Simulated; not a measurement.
Consider Ta in the bcc (W type) structure (space group Im-3m, No. 229; a = 3.321 Å; relaxed with 0.1 eV smearing). Axes: x, y, z lie along the cube axes.

All numbers come from PBE (PAW, spin-orbit coupling left out), earlier PAW set.

A first run, uniaxial strain ε_zz = −1.28 %, gives secant values C11 ≈ 270 GPa and C12 ≈ 170 GPa from its stress. A second run applies biaxial strain −1.20 %, plane normal [001], relaxed out of plane.

### Question
What does linear elasticity predict for −ε⊥/ε∥ in the second run, and what does the run give?

### Answer
Linear elasticity: 2 C12/C11 = 1.26. The run gives 1.24; any difference comes from nonlinear terms at these strains and numerical noise.

No phonon test of stability was made. The final runs are not spin-polarised.
